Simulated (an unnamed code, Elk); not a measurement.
An Elk input for a self-consistent single point of GaTc (P-6m2, 2 atoms in the cell) (DFT, LDA (PW92), all-electron FP-LAPW, Elk's shipped species files, default APW+lo basis):

```
tasks
  0

rmtscf
  0.92

swidth
  0.00499791

maxscl
  100

scale
  5.354938964

avec
    1.0000000000    0.0000000274    0.0000000000
   -0.5000000237    0.8660253901    0.0000000000
    0.0000000000    0.0000000000    1.4258398442

sppath
  'species/'

atoms
  2
  'Ga.in'
  1
  0.6666666667  0.3333333333  0.5000000000    0.0 0.0 0.0
  'Tc.in'
  1
  0.3333333333  0.6666666667  0.0000000000    0.0 0.0 0.0

ngridk
  11 11 7
```

### Question
Translate this input to the unnamed code.

### Answer
One input that does it (others would too):

Unnamed-code input:
```yaml
crystal:
  lattice:
    - [2.833712, 0.000000, 0.000000]
    - [-1.416856, 2.454066, 0.000000]
    - [0.000000, 0.000000, 4.040419]
  atoms:
    - { symbol: Ga, position: [0.666667, 0.333333, 0.500000] }
    - { symbol: Tc, position: [0.333333, 0.666667, 0.000000] }
kpoints:
  mp_grid: { grid: [11, 11, 7] }
hamiltonian:
  xc: lda
  pseudopotentials: { paw: { folder: ./paw }, kind: paw }
scf:
  occupations: { method: fermi_dirac, width: 0.136 }
output:
  forces: true
  eigenvalues: true
  stress: true
```

Basis settings and potentials, where a program has them, do not carry over. This input uses DFT, LDA (PW92), plane waves, PAW files. LDA parametrisations can differ slightly between programs.

The starting cell comes from a database of computed structures (which also holds hypothetical and non-ambient phases and stackings), without a prior relaxation at this level. Its lattice was rescaled by a random factor within 2.5 % of one.
